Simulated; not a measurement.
Band offset of AlP/ZnS (110) on AlP by the potential line-up, from a (110) superlattice of 7 layers of AlP and 5 of ZnS (both in the zinc blende type), in-plane lattice that of AlP; the cell holds Al7P7Zn5S5. Offsets are the edge of ZnS less that of AlP.

Values marked by level come from PBE (plane waves to 420 eV, PAW); HSE06 (plane waves to 420 eV, PAW). Geometries and values that name no level are of the first. Spin–orbit coupling is left out; PBE gaps are too small against experiment. Its k-point mesh 6×5×1, Fermi–Dirac width 0.01 eV. HSE06 ran on meshes of its own (5×4×5); its edges and gaps are taken over the mesh and over extra points off it, mostly where PBE has its edges.

```csv
quantity (eV),AlP,ZnS
valence edge over the bulk's mean potential (HSE06),2.187,1.384
conduction edge over the same (HSE06),4.504,4.468
```

In the superlattice the mean electrostatic potential energy in ZnS lies +0.067 eV against that in AlP (PBE).

Problem. Work out the offsets.

Solution. Valence: 1.384 − (2.187) + (+0.067) = -0.74 eV. Conduction: 4.468 − (4.504) + (+0.067) = +0.03 eV.
